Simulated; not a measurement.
Take V₂N (space group P-31m, No. 162; a = 4.850 Å, c = 4.490 Å; a cell from a computed database, its experimental status unchecked) as the base.

Method: PBEsol, no spin-orbit coupling.

One change was made to it. Results:

The c/a ratio shrinks by 0.064, from 0.926 to 0.862; the density drops by 1.32 g/cm³, from 6.31 g/cm³ to 4.99 g/cm³.

### Question
What was done to the base?
A) N → P
B) N → F
C) V → Zr

### Answer
A, N → P. For comparison, the c/a ratio in the other runs: N → F gives 0.932; V → Zr gives 0.921.

Whether these cells are dynamically stable was not tested. As relaxed here, V2P, V2F and Zr2N are hypothetical phases, not in the database extracts checked. Seeded moments were not kept for N → P, the base and N → F. No Hubbard U is applied, and correlation can decide whether such a compound is a metal. All final runs are without spin polarisation. An odd electron count without spin: V2P, V2N, V2F and Zr2N.
